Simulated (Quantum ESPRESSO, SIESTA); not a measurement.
A SIESTA input for a self-consistent single point of NiSb (P1, 4 atoms in the cell) (DFT, GGA PBE with spin-orbit coupling, numerical atomic orbitals DZP, PseudoDojo PBE fully relativistic norm-conserving potentials (rewritten from UPF to PSML)):

```
# files in the folder: Ni.psml Sb.psml (PseudoDojo PBE fully relativistic)
SystemName  NiSb
SystemLabel siesta

NumberOfAtoms                4
NumberOfSpecies              2
%block ChemicalSpeciesLabel
  1 28 Ni
  2 51 Sb
%endblock ChemicalSpeciesLabel
LatticeConstant              1.0 Ang
%block LatticeVectors
     3.929670000    0.000000000    0.000000000
    -1.964835000    3.403194000    0.000000000
     0.000000000    0.000000000    5.116190000
%endblock LatticeVectors
AtomicCoordinatesFormat      Ang
%block AtomicCoordinatesAndAtomicSpecies
    -0.017813194   -0.010706448    0.007950559  1
    -0.009857577    0.005278354    2.578380693  1
     0.030606235    2.271996137    1.277169858  2
     1.961899537    1.136625958    3.810783889  2
%endblock AtomicCoordinatesAndAtomicSpecies

XC.functional                GGA
XC.authors                   PBE
PAO.BasisSize                DZP
PAO.EnergyShift              0.01 Ry
MeshCutoff                   350 Ry
%block kgrid.MonkhorstPack
    5   0   0  0.0
    0   5   0  0.0
    0   0   4  0.0
%endblock kgrid.MonkhorstPack
OccupationFunction           MP
OccupationMPOrder            0
ElectronicTemperature        3156.43 K
Spin                         spin-orbit
%block DM.InitSpin
  1 0.00 0.00 0.00
  2 0.00 0.00 0.00
  3 0.00 0.00 0.00
  4 0.00 0.00 0.00
%endblock DM.InitSpin

MaxSCFIterations             150
SCF.Mixer.Method             Pulay
SCF.Mixer.Weight             0.25
SCF.Mixer.History            6
SCF.DM.Tolerance             1.0E-05
Diag.ParallelOverK           true
WriteForces                  true
```

### Question
Write the same calculation as an input for Quantum ESPRESSO.

### Answer
One input that does it (others would too):

```fortran
&control
  calculation = 'scf',
  prefix = 'pwscf',
  outdir = './tmp',
  pseudo_dir = './',
  tprnfor = .true.,
  tstress = .true.,
/
&system
  ibrav = 0,
  nat = 4,
  ntyp = 2,
  ecutwfc = 50,
  ecutrho = 450,
  occupations = 'smearing',
  smearing = 'gaussian',
  degauss = 0.019992,
  noncolin = .true.,
  lspinorb = .true.,
/
&electrons
  conv_thr = 1.0d-10,
  mixing_beta = 0.7,
/
ATOMIC_SPECIES
Ni    58.6934  Ni.rel-pbe-n-rrkjus_psl.1.0.0.UPF
Sb   121.7600  Sb.rel-pbe-n-rrkjus_psl.1.0.0.UPF
CELL_PARAMETERS angstrom
   3.9296700000     0.0000000000     0.0000000000
  -1.9648350000     3.4031940000     0.0000000000
   0.0000000000     0.0000000000     5.1161900000
ATOMIC_POSITIONS crystal
Ni   -0.0061060000   -0.0031460000    0.0015540000
Ni   -0.0017330000    0.0015510000    0.5039650000
Sb    0.3415920000    0.6676070000    0.2496330000
Sb    0.6662470000    0.3339880000    0.7448480000
K_POINTS automatic
5 5 4  0 0 0
```

Basis settings and potentials, where a program has them, do not carry over. This input uses DFT, PBE, spin-orbit coupling, plane waves, PSlibrary fully relativistic ultrasoft (PBE) pseudopotentials.

The starting cell comes from a database of computed structures (which also holds hypothetical and non-ambient phases and stackings), without a prior relaxation at this level. Its atoms were displaced at random from the sites of space group no. 194.
